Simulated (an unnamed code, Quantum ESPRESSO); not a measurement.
A Quantum ESPRESSO input for a self-consistent single point of CuPd3 (I4/mmm, 4 atoms in the cell) (DFT, PBEsol, plane waves, PSlibrary PAW (PBE) pseudopotentials):

```fortran
&CONTROL
   calculation = 'scf'
   prefix = 'scf'
   outdir = './tmp/'
   pseudo_dir = './'
   tprnfor = .true.
   tstress = .true.
/
&SYSTEM
   ibrav = 7
   celldm(1) = 7.13043556
   celldm(3) = 2.0532939121
   nat = 4
   ntyp = 2
   ecutwfc = 50
   ecutrho = 600
   occupations = 'smearing'
   smearing = 'fd'
   degauss = 0.0099958
   input_dft = 'pbesol'
/
&ELECTRONS
   conv_thr = 1e-10
   mixing_beta = 0.4
/
ATOMIC_SPECIES
Cu    63.5460  Cu.pbe-dn-kjpaw_psl.1.0.0.UPF
Pd   106.4200  Pd.pbe-n-kjpaw_psl.1.0.0.UPF
ATOMIC_POSITIONS {crystal}
Cu    0.00000000    0.00000000    0.00000000
Pd   -0.50000000    0.25000000    0.75000000
Pd   -0.50000000    0.75000000    0.25000000
Pd    0.00000000    0.50000000    0.50000000
K_POINTS {automatic}
10 10 10  0 0 0
```

Q: Translate this input to the unnamed code.

A: This is the input that was run; spellings and numerical settings could be chosen otherwise.

Unnamed-code input:
```yaml
crystal:
  lattice:
    - [-1.88663200, 1.88663200, 3.87381000]
    - [1.88663200, -1.88663200, 3.87381000]
    - [1.88663200, 1.88663200, -3.87381000]
  atoms:
    - { symbol: Cu, position: [0.00000000, 0.00000000, 0.00000000] }
    - { symbol: Pd, position: [0.75000000, 0.25000000, 0.50000000] }
    - { symbol: Pd, position: [0.25000000, 0.75000000, 0.50000000] }
    - { symbol: Pd, position: [0.50000000, 0.50000000, 0.00000000] }
kpoints:
  mp_grid: { grid: [10, 10, 10] }
hamiltonian:
  xc: pbesol
  pseudopotentials: { paw: { folder: ./paw }, kind: paw }
scf:
  occupations: { method: fermi_dirac, width: 0.01 Ry }
output:
  forces: true
  eigenvalues: true
  stress: true
```

Basis settings and potentials, where a program has them, do not carry over. This input uses DFT, PBEsol, plane waves, PAW files made with PBE. The width in Ry is rounded to four decimals. Both were run: pressure 1.79 GPa in Quantum ESPRESSO and 1.04 in the unnamed code. The unnamed code's pressure is the one without its finite-basis correction.

On the unnamed code: the starting cell comes from a database of computed structures (which also holds hypothetical and non-ambient phases and stackings), without a prior relaxation at this level. Its lattice was rescaled by a random factor within 2.5 % of one. For this run, on top of that: lattice scaled by 0.98. Spin polarisation is off.

On Quantum ESPRESSO: the starting cell comes from a database of computed structures (which also holds hypothetical and non-ambient phases and stackings), without a prior relaxation at this level. Its lattice was rescaled by a random factor within 2.5 % of one. For this run, on top of that: lattice scaled by 0.98. Spin polarisation is off.
